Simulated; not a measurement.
LaFeAsO: response to strain

Base system: LaFeAsO (space group P4/nmm, No. 129; non-magnetic).

```xyz
8
Lattice="3.9661 0.0000 0.0000 0.0000 3.9661 0.0000 0.0000 0.0000 8.4777" Properties=species:S:1:pos:R:3 pbc="T T T"
La     1.9831     0.0000     1.2452
La     0.0000     1.9831     7.2325
Fe     0.0000     0.0000     4.2389
Fe     1.9831     1.9831     4.2389
As     1.9831     0.0000     5.4175
As     0.0000     1.9831     3.0602
O      0.0000     0.0000     0.0000
O      1.9831     1.9831     0.0000
```

Cartesian axes are those of the cell as printed.

Strains are applied to the cell and any free atomic positions relax; under biaxial strain the out-of-plane vector relaxes too.

Computed with PBEsol, PAW, 420 eV (no SOC).

Notes on the quantities. energy relative to the base: free energy F; pressure: mean of the normal stresses, compression positive.

```tsv
variant	largest internal atomic displacement	energy relative to the base	volume per atom	pressure
base	–	0 meV/atom	16.67 Å³	0.0 GPa
biaxial strain −1.15 %, plane normal [001], relaxed out of plane	–	–	16.54 Å³	1.3 GPa
isotropic strain +0.62 %	0.014 Å	+1.9 meV/atom	16.98 Å³	-1.9 GPa
uniaxial strain ε_zz = +1.81 %	0.012 Å	+2.0 meV/atom	16.97 Å³	-1.6 GPa
tensor shear ε_yz = +1.92 %	…	…	16.66 Å³	…
```

Task: Complete the table.

Result: 
- tensor shear ε_yz = +1.92 %, largest internal atomic displacement: 0.030 Å
- tensor shear ε_yz = +1.92 %, energy relative to the base: +4.0 meV/atom
- tensor shear ε_yz = +1.92 %, pressure: 0.2 GPa

Without a gap, meshes like the base's 12×12×6 leave anisotropic stresses uncertain by several tenths of a GPa, and small strain energies with them. No phonon test of stability was made. Starting moments died away, wholly or in part, for the base; another magnetic solution may exist. No Hubbard U is applied and the magnetic state is the run's own (LaFeAsO not spin-polarised; LaFeAsO non-magnetic); small cells can't hold the antiferromagnetic order that many such compounds have, so gaps and moments can be off. The final runs are not spin-polarised.
